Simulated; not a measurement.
Consider Ge₂Sb₂Te₅ in the Petrov stacking, with Ge layers next to the van der Waals gaps and Sb layers inside the blocks (one of several proposed stackings; space group P-3m1, No. 164; a = 4.213 Å, c = 17.689 Å). Axes: x lies along a and z along c of the hexagonal cell.

Calculations: r2SCAN+rVV10 (PAW; 500 eV plane waves; spin-orbit coupling left out).

Strains are applied to the cell and any free atomic positions relax; under biaxial strain the out-of-plane vector relaxes too.

One change was made to it. Results:

The pressure (mean of the normal stresses, compression positive) goes from zero to 0.9 GPa; the volume per atom drops by 0.43 Å³ (30.22 Å³ → 29.79 Å³); the band gap stays zero.

Which change produced these results?
(A) biaxial strain −1.66 %, plane normal [001], relaxed out of plane
(B) uniaxial strain ε_zz = −2.81 %
(C) biaxial strain −0.76 %, plane normal [001], relaxed out of plane

A, biaxial strain −1.66 %, plane normal [001], relaxed out of plane. For comparison, the volume per atom in the other runs: biaxial strain −0.76 %, plane normal [001], relaxed out of plane gives 30.02 Å³; uniaxial strain ε_zz = −2.81 % gives 29.37 Å³.

Spin-orbit coupling, missing from the scalar runs, can matter with Sb and Te. No phonon test of stability was made. All final runs are without spin polarisation. The zero or small gap of Ge2Sb2Te5 can change with the level of theory.
